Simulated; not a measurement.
For 1T (CdI2-type) NiTe₂ (model structure), rVV10 (plane waves, PAW) gives:

* **lattice parameter a**: 3.923 Å
* **c axis length**: 5.415 Å

Q: What does r²SCAN+rVV10 (plane waves, PAW) give for the same quantities?

A: 
- lattice constant a: 3.845 Å (drops by 2.0 %)
- lattice parameter c: 5.304 Å (decreases by 2.0 %)

Changes are worked out from the printed values.

Unless a cell is named, each level is at its own relaxed cell (rVV10 24.06, r²SCAN+rVV10 22.64 Å³/atom).

The program's density-functional and Hartree–Fock values are scalar-relativistic unless marked +SOC, with PAW data made under PBE.

A model structure was made by putting elements into a prototype or built by hand; it is no filed structure, need not be a known phase, and can be a saddle point held by its symmetry.
